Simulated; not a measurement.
```
CELL_PARAMETERS angstrom
      5.42013     0.00000     0.38296
      0.00000    10.13580     0.00000
      0.72480     0.00000    10.30346
ATOMIC_POSITIONS crystal
  Zr 0.53638 0.39285 0.16468
  Zr 0.51463 0.40579 0.66425
  Ti 0.56597 0.89043 0.13648
  Zr 0.54747 0.89293 0.66313
  Zr 0.95765 0.35752 0.39078
  Zr 0.94965 0.35699 0.88998
  Ti 0.94704 0.86216 0.40155
  Zr 0.98554 0.83991 0.87267
  Zr 0.44965 0.14301 0.38998
  Zr 0.45765 0.14248 0.89078
  Zr 0.48554 0.66009 0.37267
  Ti 0.44704 0.63784 0.90155
  Zr 0.01463 0.09421 0.16425
  Zr 0.03638 0.10715 0.66468
  Zr 0.04747 0.60707 0.16313
  Ti 0.06597 0.60957 0.63648
  O  0.87707 0.47018 0.05674
  O  0.87930 0.48899 0.56059
  O  0.88272 0.95436 0.04626
  O  0.87445 0.98016 0.54870
  O  0.72643 0.50598 0.29737
  O  0.65069 0.50129 0.81620
  O  0.66621 0.99982 0.27586
  O  0.72754 0.99868 0.79933
  O  0.15069 0.99871 0.31620
  O  0.22643 0.99402 0.79737
  O  0.22754 0.50132 0.29933
  O  0.16621 0.50018 0.77586
  O  0.37930 0.01101 0.06059
  O  0.37707 0.02982 0.55674
  O  0.37445 0.51984 0.04870
  O  0.38272 0.54564 0.54626
  O  0.26967 0.24953 0.25326
  O  0.27596 0.25416 0.75720
  O  0.35249 0.75277 0.21818
  O  0.32747 0.74367 0.75769
  O  0.11257 0.21302 0.99650
  O  0.11677 0.23100 0.50394
  O  0.12579 0.70979 0.98987
  O  0.13054 0.73780 0.47478
  O  0.61677 0.26900 0.00394
  O  0.61257 0.28698 0.49650
  O  0.63054 0.76220 0.97478
  O  0.62579 0.79021 0.48987
  O  0.77596 0.24584 0.25720
  O  0.76967 0.25047 0.75326
  O  0.82747 0.75633 0.25769
  O  0.85249 0.74723 0.71818
```

All values below come from PBE (plane waves to 420 eV, PAW). Spin–orbit coupling is left out; the runs are not spin-polarised; PBE gaps are too small against experiment. Its k-point mesh 4×2×2, Fermi–Dirac width 0.01 eV.

Question: Give the composition and order of this alloy cell, and its volume, bond lengths and gap.

Answer: A 48-atom cell of (Zr,Ti)O2 started in the polar orthorhombic (Pca2_1) structure, site fractions Zr 0.750, Ti 0.250, short-range order 0.00 in the first shell of the mixed sites (0 is random, a negative value favours unlike neighbours), space group Pc at the end.
```
Quantity                                                                                                                                                                                                                  Result
----------------------------------------------  --------------------------------------------------------------------------------------------------------------------------------------------------------------------------------
volume per atom                                                                                                                                                                                                         11.73 Å³
O–Zr bonds                                                                                                                                                                          2.177 Å on average, from 2.010 to 2.389 (84)
O–Ti bonds                                                                                                                                                                          2.037 Å on average, from 1.833 to 2.553 (24)
check of the structure type                     not passed: over a tenth of the atoms count other neighbours than the ideal type within 1.2 times their shortest bond (scaled by covalent radii), so no mixing enthalpy is given
PBE gap over the mesh and listed points off it                                                                                                                                                                           3.22 eV
```
